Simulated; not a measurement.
## Li2Se under a change: biaxial strain −2.50 %, plane normal [001], relaxed out of plane

Take Li2Se in the anti-fluorite structure (space group Fm-3m, No. 225; a = 6.0063 Å) as the base. Axes: x, y, z lie along the cube axes.

One thing is altered: biaxial strain −2.50 %, plane normal [001], relaxed out of plane (Cartesian); in-plane vectors clamped, the third vector and the atoms free.

All numbers come from PBE/PAW, without spin-orbit coupling. Γ-centred 10×10×10 mesh, Fermi–Dirac width 0.05 eV.

```json
[
 {"quantity": "volume per atom", "base": "18.06 Å³", "changed": "17.40 Å³", "shift": "-0.66 Å³"},
 {"quantity": "space group", "base": "Fm-3m (No. 225)", "changed": "I4/mmm (No. 139)", "shift": "–"},
 {"quantity": "shortest interatomic distance", "base": "2.601 Å", "changed": "2.570 Å", "shift": "-0.031 Å"},
 {"quantity": "energy relative to the base (free energy F)", "base": "0 meV/atom", "changed": "+5.5 meV/atom", "shift": "+5.5 meV/atom"},
 {"quantity": "band gap", "base": "2.98 eV", "changed": "2.85 eV", "shift": "-0.13 eV"},
 {"quantity": "gap character", "base": "–", "changed": "indirect, Γ → X", "shift": "–"},
 {"quantity": "smallest direct gap", "base": "3.38 eV", "changed": "3.49 eV", "shift": "+0.11 eV"},
 {"quantity": "electron mass", "base": "0.63 mₑ along k, 0.32 mₑ across (at X)", "changed": "0.60 mₑ along k, 0.32 mₑ across (at X)", "shift": "–"},
 {"quantity": "valence-band top at Γ (three highest levels, from the VBM)", "base": "0.00, 0.00, 0.00 eV", "changed": "0.00, 0.00, -0.14 eV", "shift": "–"},
 {"quantity": "valley order (the lowest conduction-band minima on the path, energy above the VBM, named in the base's zone)", "base": "X along ⟨100⟩ 2.98 eV; Γ 3.38 eV", "changed": "X along [100] 2.85 eV; X along [001] 3.01 eV; Γ 3.49 eV", "shift": "–"},
 {"quantity": "out-of-plane strain", "base": "–", "changed": "+1.34 %", "shift": "–"},
 {"quantity": "ratio −ε⊥/ε∥", "base": "–", "changed": "0.54", "shift": "–"},
 {"quantity": "mean in-plane stress (compression positive)", "base": "–", "changed": "+2.0 GPa", "shift": "–"}
]
```

Cost of the whole job for the changed cell (relaxation, final SCF and bands): very roughly 18 core-seconds.

Effective masses come from finite differences of ±0.01 Å⁻¹. Along k means along the line from Γ to the band edge. No phonon test of stability was made. Labels are those of the standard path for the cell's own space group.
